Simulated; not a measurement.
**Effect of biaxial strain +1.25 %, plane normal [111], relaxed out of plane on LiF**

Base system: LiF in the rock salt structure (space group Fm-3m, No. 225; a = 4.008 Å). Axes: x, y, z lie along the cube axes.

Modification: tensile biaxial strain of 1.25 % in the plane normal to [111], as in epitaxy on a mismatched substrate; the out-of-plane cell vector and the atoms relax.

Method: DFT with PBEsol, PAW potentials and a 420 eV plane-wave cutoff, no SOC. Settings: 14×14×14 k-points, 0.05 eV Fermi–Dirac smearing.

The volume per atom rises by 0.16 Å³, from 8.05 Å³ to 8.21 Å³ and the space group changes from Fm-3m (No. 225) to R-3m (No. 166). The shortest interatomic distance increases by 0.013 Å to 2.017 Å and the energy rises by 1.3 meV/atom. The band gap drops by 0.24 eV to 8.81 eV and the gap character remains direct at Γ. The electron mass changes from 0.88 mₑ (at Γ) to 0.87 mₑ (at Γ) and the valence-band top at Γ (three highest levels, from the VBM) is 0.00, -0.09, -0.09 eV. The out-of-plane strain amounts to -0.51 % and the ratio −ε⊥/ε∥ is 0.41. The mean in-plane stress (compression positive) amounts to -2.1 GPa.

Effective masses come from finite differences of ±0.01 Å⁻¹. Stability against distortions was not tested. k-point labels follow each cell's own Brillouin zone.
